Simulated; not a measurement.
## V2O3: H interstitial (started 2.07 Å from the nearest host atom), symmetric start

Start from a 20-atom supercell of V₂O₃ in the corundum structure (space group R-3c, No. 167; a = 4.9733 Å, c = 14.0094 Å (hexagonal axes); ferromagnetic) at its relaxed geometry.

One thing is altered: a neutral H interstitial (started 2.07 Å from the nearest host atom), symmetric start, atoms relaxed at fixed cell.

Calculations: DFT with r2SCAN, PAW potentials and a 500 eV plane-wave cutoff, scalar-relativistic without spin-orbit coupling. Settings: 7×5×6 k-points, 0.05 eV Fermi–Dirac smearing.

| quantity | base | changed | shift |
|---|---|---|---|
| pressure | 0.0 GPa | 0.1 GPa | +0.1 GPa |
| total moment of the cell | 16.0 μB | 15.0 μB | -1.0 μB |
| largest displacement of a host atom from its site in the perfect cell | – | 0.33 Å | – |
| final site of the added atom | – | 2 V at 1.80 Å (linear) | – |

Final structure:

```
CELL_PARAMETERS angstrom
      4.97326     0.00000     0.00000
      0.00000     5.74263     4.66981
      0.00000    -2.87131     4.66981
ATOMIC_POSITIONS crystal
  V  0.99916 0.86857 0.74506
  V  0.50263 0.35308 0.18280
  V  0.00184 0.64888 0.33128
  V  0.50006 0.15719 0.78619
  V  0.00084 0.13143 0.25494
  V  0.49737 0.64692 0.81720
  V  0.99816 0.35112 0.66872
  V  0.49994 0.84281 0.21381
  O  0.80674 0.26540 0.98000
  O  0.30899 0.74810 0.51700
  O  0.33927 0.40385 0.83334
  O  0.84033 0.89819 0.37374
  O  0.83999 0.59199 0.66563
  O  0.36907 0.09841 0.15287
  O  0.19326 0.73460 0.02000
  O  0.69101 0.25190 0.48300
  O  0.66073 0.59615 0.16666
  O  0.15967 0.10181 0.62626
  O  0.16001 0.40801 0.33437
  O  0.63093 0.90159 0.84713
  H  0.00000 0.00000 0.00000
```

Other magnetic orders, which the real material may have, were not ruled out. The cell is small, so the values are those of an ordered compound at a high defect concentration; dilute-limit values will differ. The defect started on the symmetric site and kept its symmetry, so it may sit on a saddle. No Hubbard U is applied, and correlation can decide whether such a compound is a metal. The defect cell is spin-polarised and ends with 15.0 μB.
